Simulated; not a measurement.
## MgO, response to strain

The reference is MgO in the rock salt structure (space group Fm-3m, No. 225; a = 4.254 Å). Axes: x, y, z lie along the cube axes.

Strains are applied to the cell and any free atomic positions relax.

The values are results of PBE, PAW, 420 eV (no spin-orbit coupling), not measurements.

Notes on the quantities. energy relative to the base: free energy F; pressure: mean of the normal stresses, compression positive.

| variant | band gap | energy relative to the base | electron mass | pressure | volume per atom |
|---|---|---|---|---|---|
| base | 4.46 eV | 0 meV/atom | 0.34 mₑ (at Γ) | 0.01 GPa | 9.62 Å³ |
| uniaxial strain ε_zz = −3.00 % | 4.72 eV | +8.2 meV/atom | 0.36 mₑ along z, 0.34 mₑ across (at Γ) | 5.15 GPa | 9.33 Å³ |
| uniaxial strain ε_zz = −2.50 % | 4.68 eV | +5.6 meV/atom | 0.36 mₑ along z, 0.34 mₑ across (at Γ) | 4.20 GPa | 9.38 Å³ |
| uniaxial strain ε_zz = −2.00 % | 4.64 eV | +3.5 meV/atom | – | 3.28 GPa | 9.43 Å³ |
| uniaxial strain ε_zz = −1.50 % | 4.59 eV | +1.9 meV/atom | 0.34 mₑ (at Γ) | 2.40 GPa | 9.48 Å³ |
| uniaxial strain ε_zz = −1.00 % | 4.55 eV | +0.9 meV/atom | 0.34 mₑ (at Γ) | 1.57 GPa | 9.52 Å³ |
| uniaxial strain ε_zz = −0.50 % | 4.50 eV | +0.2 meV/atom | 0.34 mₑ (at Γ) | 0.77 GPa | 9.57 Å³ |
| uniaxial strain ε_zz = +1.50 % | 4.30 eV | +1.7 meV/atom | 0.33 mₑ (at Γ) | -2.08 GPa | 9.77 Å³ |
| uniaxial strain ε_zz = +2.00 % | 4.25 eV | +3.0 meV/atom | 0.33 mₑ (at Γ) | -2.72 GPa | 9.81 Å³ |
| uniaxial strain ε_zz = +2.50 % | 4.20 eV | +4.5 meV/atom | 0.32 mₑ along z, 0.33 mₑ across (at Γ) | -3.32 GPa | 9.86 Å³ |

Effective masses come from finite differences of ±0.01 Å⁻¹. No phonon test of stability was made.
